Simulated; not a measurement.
```
CELL_PARAMETERS angstrom
      4.11924     0.00000     0.00000
      0.00000     4.11924     0.00000
      0.00000     0.00000    34.52558
ATOMIC_POSITIONS crystal
  Ca 0.00000 0.00000 0.00015
  S  0.50000 0.50000 0.99915
  Ca 0.50000 0.50000 0.08167
  S  0.00000 0.00000 0.08197
  Ca 0.00000 0.00000 0.16396
  S  0.50000 0.50000 0.16384
  Ca 0.50000 0.50000 0.24591
  S  0.00000 0.00000 0.24604
  Ca 0.00000 0.00000 0.32820
  S  0.50000 0.50000 0.32790
  Ca 0.50000 0.50000 0.40972
  S  0.00000 0.00000 0.41072
  Y  0.00000 0.00000 0.49344
  As 0.50000 0.50000 0.49424
  Y  0.50000 0.50000 0.57846
  As 0.00000 0.00000 0.57810
  Y  0.00000 0.00000 0.66265
  As 0.50000 0.50000 0.66279
  Y  0.50000 0.50000 0.74723
  As 0.00000 0.00000 0.74709
  Y  0.00000 0.00000 0.83141
  As 0.50000 0.50000 0.83177
  Y  0.50000 0.50000 0.91644
  As 0.00000 0.00000 0.91564
```

Calculation: PBE (plane waves to 420 eV, PAW). No spin–orbit coupling. Its k-point mesh 9×9×1, Fermi–Dirac width 0.05 eV.

This cell holds two materials in layers. Name them, and say how far the bulk of the one that is strained to fit the other's in-plane lattice is stretched or compressed, in plane and along the normal, when relaxed along the normal only.

A (001) superlattice of 6 layers of CaS and 6 of YAs (both in the rock salt type), in-plane lattice that of YAs; the cell holds Ca6S6Y6As6.
The strain of bulk CaS held on this lattice, in plane and along the normal comes out as +1.99 %, then -0.75 %.
